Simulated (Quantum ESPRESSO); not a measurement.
Quantum ESPRESSO 7.5 runs on several systems. Levels: (1) DFT, PBE, plane waves, SSSP 1.1.2 efficiency PBE; (2) DFT, PBE, plane waves, PseudoDojo 0.5 standard norm-conserving PBE (local tails restored to the Coulomb form). Common settings: task = scf, tprnfor = true, tstress = false, diagonalization = david (default), mixing_mode = plain (default), mixing_beta = 0.7 (default), mixing_ndim = 8 (default).

One run each, counts alone.

| no. | system | kind | level | k_points | ecutwfc | ecutrho | occupations | conv_thr | -nk | smearing | cell edges (Å) | k-points computed | bands | electrons | layout | SCF iterations |
|---|---|---|---|---|---|---|---|---|---|---|---|---|---|---|---|---|
| 1 | MoS2 sheet, 1x1, atoms displaced, 3 atoms | compound, slab or sheet | (1) | 10×10×1 | 45 Ry | 360 Ry | fixed | 3e-09 Ry | 8 | not set | 3.2×3.2×13.1, vacuum 10 | 52 | 13 | 26 | 8 ranks | 18 |
| 2 | diamond-structure Si with 2 Ge on Si sites (Si14Ge2), unrelaxed at the host's lattice constant, 16 atoms | group-14 elements, bulk | (1) | 2×2×2 | 45 Ry | 360 Ry | smearing | 1.6e-08 Ry | 4 | gaussian | 7.7×7.7×7.7 | 4 | 50 | 84 | 8 ranks | 11 |
| 3 | rock-salt NiO (type II order), antiferromagnetic, 4 atoms, spin-polarised from an antiferromagnetic start (nspin = 2, starting_magnetization ±0.2 on Ni) | compound, bulk, spin-polarised | (2) | 5×5×5 | 98 Ry | 392 Ry | smearing | 4e-09 Ry | 8 | gaussian | 5.1×5.1×5.1 | 19 | 29 | 48 | 8 ranks | 11 |
| 4 | bcc Fe with 2 Cu on Fe sites, atoms displaced (Fe6Cu2), unrelaxed at the host's lattice constant, 8 atoms, spin-polarised from a ferromagnetic start (nspin = 2, starting_magnetization 0.3 on Fe) | metal, bulk, spin-polarised | (1) | 3×3×3 | 45 Ry | 360 Ry | smearing | 8e-09 Ry | 8 | mv | 5.0×5.0×5.0 | 14 | 80 | 134 | 8 ranks | 40 |
| 5 | bcc Li, atoms displaced (Li10), 10 atoms | metal, long cell | (1) | 5×5×1 | 45 Ry | 360 Ry | smearing | 1e-08 Ry | 8 | mv | 3.5×3.5×17.6 | 13 | 19 | 30 | 8 ranks | 20 |
| 6 | fcc Pt, atoms displaced, 4 atoms | metal, bulk | (2) | 3×3×6 | 84 Ry | 336 Ry | smearing | 4e-09 Ry | 8 | mv | 5.5×5.5×2.8 | 28 | 43 | 72 | 8 ranks | 11 |

Changes, each made alone in every run:
A. mixing_mode: plain (default) → TF; mixing_beta: 0.7 (default) → 0.2
B. mixing_mode: plain (default) → TF; mixing_beta: 0.7 (default) → 1

Q: Where does each change help in SCF iterations, and where does it hurt (bar: 25 % and three or more)?

A: 
- A helps for 4 and costs for 1, 2, 3; within the bar: 5, 6.
- B helps for 2, 4 and costs for no system; within the bar: 1, 3, 5, 6.

| no. | before | A (ratio) | B (ratio) |
|---|---|---|---|
| 1 | 18 | 54 (3.0) | 22 (1.2) |
| 2 | 11 | 14 (1.3) | 8 (0.73) |
| 3 | 11 | 16 (1.5) | 10 (0.91) |
| 4 | 40 | 22 (0.55) | 29 (0.72) |
| 5 | 20 | 24 (1.2) | 24 (1.2) |
| 6 | 11 | 12 (1.1) | 9 (0.82) |

Pairs with a ratio agree in their result (bars such as 1.0 meV/atom in energy, 10 meV/Å in forces (largest component), 0.020 μB/atom in absolute magnetization).
